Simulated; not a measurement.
The reference is ZrO₂ (space group Pnma, No. 62; a = 7.646 Å, b = 3.425 Å, c = 5.394 Å; a cell from a computed database, its experimental status unchecked). Axes: x, y, z lie along a, b, c of the conventional cell.

Calculations: PBEsol (PAW, spin-orbit coupling left out).

Base values:

The shortest interatomic distance comes out as 3.888 bohr and the pressure comes out as 0.0 kbar.

Now apply this change: compressive biaxial strain of 4.18 % in the plane normal to [001], as in epitaxy on a mismatched substrate; the out-of-plane cell vector and the atoms relax.

### Question
Predict the new ratio −ε⊥/ε∥.

### Answer
The ratio −ε⊥/ε∥ amounts to 0.82.

### Question
Predict the new shortest interatomic distance.

### Answer
The shortest interatomic distance increases by 0.028 bohr, from 3.888 bohr to 3.916 bohr.

### Question
What happens to the pressure?

### Answer
The pressure (mean of the normal stresses, compression positive) goes from zero to 93.6 kbar.

Stability against distortions was not tested. This is not the structure that ZrO2 has at room temperature and ambient pressure.
